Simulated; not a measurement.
**The (111) surface of fcc Pt, top plane shifted to the other hollow (bottom of the slab: a bare face, its two planes held)**

Method: PBE (plane waves to 420 eV, PAW).

Model: 6-atom slab, 12.0 Å thick at the start (top plane set too far out; it moves inwards by 0.47 Å, which gives most of the relaxation energy), 15x15x1 mesh, Fermi-Dirac 0.1 eV, dipole correction, 2 atoms held, the rest relaxed; symmetry of the start imposed; no spin, no spin-orbit, no U. In PBE it lies 0.06 eV a 1x1 cell over the lowest computed structure of the same composition (clean 1x1).

```json
{
 "work_function_of_the_top_face": "5.72 eV",
 "energy_released_by_relaxation": "0.33 eV",
 "cost": "very roughly 2.1 core-minutes"
}
```
